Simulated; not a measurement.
Surface energy of the (10-13) surface of hcp Ti in its 1x1 cell, outermost plane spacing 0.22 Å in the ideal cut, worked from total energies, which count from the potentials' own zero.

These are PBE (plane waves to 420 eV, PAW) values and carry that method's errors.

Set-up: 18 atoms, 10.8 Å thick at the start; mesh 13x5x1; 0.1 eV smearing; dipole correction on; all atoms relaxed; held to the part of the start's symmetry that mesh and held atoms allow; no spin, no spin-orbit, no U.

| quantity | value |
|---|---|
| slab, Ti18 | -44987.3721 eV |
| bulk cell, Ti2, on the slab's in-plane mesh | -4999.3311 eV |
| area of one face | 26.272 Å² |

Task: What surface energy follows, as the mean over the slab's two faces?

Result: the slab holds N = 9 bulk cells, so E(slab) − N·E(bulk) = 6.608 eV. Divided by 2A = 52.54 Å² this is 125.8 meV/Å², and with 1 eV/Å² = 16.02 J/m², γ = 2.01 J/m².
